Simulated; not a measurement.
MgSc (Pm-3m), PBEsol, DFPT electron-phonon coupling, linearised Boltzmann equation: phonon-limited resistivity 27.1 μΩ·cm at 300 K, 36.9 μΩ·cm at 400 K, current-weighted mean free path 4.2 nm at 300 K.

Estimate the resistivity of an 80 nm square wire with diffuse walls at 300 K from ρ ≈ ρ₀(1 + 3ℓ/4d).

1 + 0.75 × 4.2/80 = 1.04, so ρ ≈ 28.2 μΩ·cm and a line 1 μm long has 44.0 Ω. The formula is the free-electron limit for d well above ℓ; grain boundaries add to it.

Estimate the electronic thermal conductivity at 300 K by the Wiedemann-Franz law (L₀ = 2.44×10⁻⁸ W·Ω/K²).

L₀T/ρ = 2.44×10⁻⁸ × 300/(27.1×10⁻⁸) = 27.0 W/(m·K). Inelastic scattering puts the true Lorenz number somewhat under L₀ near and below the Debye temperature.

What is the classical skin depth at 10 GHz and 300 K (nonmagnetic, μ₀ = 1.257×10⁻⁶ H/m)?

δ = √(ρ/(π f μ₀)) = 2620 nm.

A metal at this level (no band gap). Only scattering by harmonic phonons is included (no impurities, grain boundaries, electron-electron scattering or thermal expansion). Spin-orbit coupling is left out. Halving the electron mesh (24x24x24) moves the resistivity by up to 12 % at 300 K, the mean free path by up to 3 %. Smearing 0.20 eV; phonons on a 4x4x4 q mesh, which this run doesn't test.

Computed structure with no diffraction record at hand here (it may be known, metastable or hypothetical): MgSc (Pm-3m).
